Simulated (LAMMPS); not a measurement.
Consider Si (diamond structure), 1728 atoms, at 1010 K and 5 GPa, heated as the crystal in molecular dynamics.

All values are model results, not measurements: classical MD, pair style tersoff, file SiCGe.tersoff (SiCGe.tersoff-Si(D)-Ge); code LAMMPS.

| frequency (THz) | vibrational (phonon) density of states (1/THz) |
|---|---|
| 1.011 | 0.0007 |
| 1.589 | 0.0065 |
| 2.167 | 0.0095 |
| 2.744 | 0.0216 |
| 3.322 | 0.0292 |
| 3.900 | 0.0487 |
| 4.478 | 0.0747 |
| 5.056 | 0.0898 |
| 5.633 | 0.0906 |
| 6.212 | 0.0950 |
| 6.788 | 0.0706 |
| 7.367 | 0.0663 |
| 7.944 | 0.0289 |
| 8.523 | 0.0133 |
| 9.100 | 0.0301 |
| 9.677 | 0.0361 |
| 10.26 | 0.0393 |
| 10.83 | 0.0829 |
| 11.41 | 0.0195 |
| 11.99 | 0.0246 |
| 12.57 | 0.0411 |
| 13.14 | 0.0572 |
| 13.72 | 0.0552 |
| 14.30 | 0.0459 |
| 14.88 | 0.0397 |
| 15.46 | 0.1841 |
| 16.03 | 0.3550 |
| 16.61 | 0.0448 |
| 17.19 | 0.0048 |
| 17.77 | 0.0023 |
| 18.34 | 0.0019 |
| 18.92 | 0.0013 |
| 19.50 | 0.0011 |
| 20.08 | 0.0011 |
| 20.66 | 0.0010 |
| 21.23 | 0.0010 |
| 21.81 | 0.0009 |
| 22.39 | 0.0008 |
| 22.97 | 0.0008 |
| 23.54 | 0.0009 |
| 24.12 | 0.0007 |
| 24.70 | 0.0008 |
| 25.28 | 0.0009 |
| 25.86 | 0.0009 |
| 26.43 | 0.0012 |
| 27.01 | 0.0009 |
| 27.59 | 0.0005 |
| 28.17 | 0.0006 |

Read from the full data:
- state found: crystal; no diffusion seen in 30 ps
- mean frequency of the vibrational (phonon) density of states: 11.1 THz

Caution: a run this short can hold a crystal over, or a liquid under, the potential's own melting point, which these runs don't give.
